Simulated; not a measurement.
As on the Si site + As on the Si site (second shell) in silicon

Level of theory: PBE, PAW (plane waves to 420 eV). The supercell holds 64 host sites (2×2×2 repeats of the unit cell), with a 2×2×2 shifted k-point sampling for the final energies. Sites at the start: the Si site; Si 3.87 Å away. Energies of charged states are corrected for periodic images (point charge plus alignment at distant sites). Dielectric constants: PBE linear response of the host. Host gap at this level: 0.61 eV. A cell of this size leaves errors of a few tenths of an eV. PBE underestimates the host's gap, which shifts levels and can delocalise carriers. Spin–orbit coupling is left out. Each state is the lowest found from its start.

Formation energies E_f are given with the Fermi level at the valence-band maximum. Chemical conditions: impurity bounded by its compound with the host (Δμ(Si) = 0.00 eV, Δμ(As) = -0.13 eV, bounded by SiAs2 (Pbam); only phases computed here count, gases as isolated molecules at 0 K). Reference phases: As: rhombohedral As, Si: silicon.

```csv
charge,moment (μB),point group,largest move off a lattice site (Å),image correction with alignment (eV),"E_f, impurity bounded by its compound with the host (eV)"
+2,not spin-polarised,C2v,0.08,0.83,0.38
+1†,quenched,–,0.11,0.30,–
0†,not spin-polarised,–,0.14,0.00,1.38
```

† Not settled in this cell, so no level is given: charge +1: a level filled in part, carriers not clearly localised; charge 0: carriers not clearly localised, level within 0.1 eV of a band edge or past it. Band filling alone raises the neutral state's E_f by several tenths of an eV, though other errors of the small cell can offset this: its two donor electrons fill conduction states on the shifted k-mesh, the lowest of which lies 0.32 eV above the host's true band edge, and this band filling isn't corrected.

Point groups are those of the whole cell at tolerances of 0.03 and 0.1 Å ("near" where only the looser one holds); none is given for unsettled states.

Starting moments that weren't kept: charge +1 began with 1 μB and ended with 0.0.

All states together cost very roughly 60 core-minutes.
